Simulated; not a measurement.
Base system: GaN in the zinc blende structure (space group F-43m, No. 216; a = 4.549 Å). Axes: x, y, z lie along the cube axes.

Perturbation: uniaxial strain ε_xx = +1.91 %, all other strain components held at zero, atoms relaxed at fixed cell.

Levels (PAW, earlier PAW set): PBE (420 eV, scalar-relativistic without spin-orbit coupling); r2SCAN (500 eV, without spin-orbit coupling); HSE06 (420 eV, no spin-orbit coupling); PBE+SOC (420 eV, noncollinear with spin-orbit coupling); HSE06+SOC (420 eV, with spin-orbit coupling).

One geometry, relaxed with PBE, under each level:

The valence-band top lists the three highest levels at Γ (Kramers pairs under SOC), from the VBM.

| level | band gap | lowest conduction level above the VBM at special points | valence-band top at Γ | electron mass | pressure |
|---|---|---|---|---|---|
| PBE | 1.39 eV | Γ 1.39 eV; X 3.27 eV; M 3.39 eV; N 4.28 eV | 0.00, 0.00, -0.09 eV | 0.13 mₑ (at Γ) | -3.13 GPa |
| r2SCAN | 1.78 eV | Γ 1.78 eV; X 3.68 eV; M 3.80 eV; N 4.81 eV | – | 0.15 mₑ (at Γ) | -9.20 GPa |
| HSE06 | 2.58 eV | Γ 2.58 eV; X 4.34 eV; M 4.46 eV | – | – | – |
| PBE+SOC | 1.39 eV | Γ 1.39 eV; X 3.27 eV; M 3.38 eV; N 4.28 eV | 0.00, -0.01, -0.09 eV | 0.13 mₑ (at Γ) | -3.15 GPa |
| HSE06+SOC | 2.57 eV | Γ 2.57 eV; X 4.34 eV; M 4.45 eV | 0.00, -0.01, -0.10 eV | – | – |

Single points use the geometry relaxed with PBE. Their cutoffs differ, which shifts pressures a little. Differences between runs with and without spin-orbit coupling are approximate. Masses are band curvatures over ±0.01 Å⁻¹ around the edge. Stability against distortions was not tested. This is not the structure that GaN has at room temperature and ambient pressure. Labels are those of the standard path for the cell's own space group.
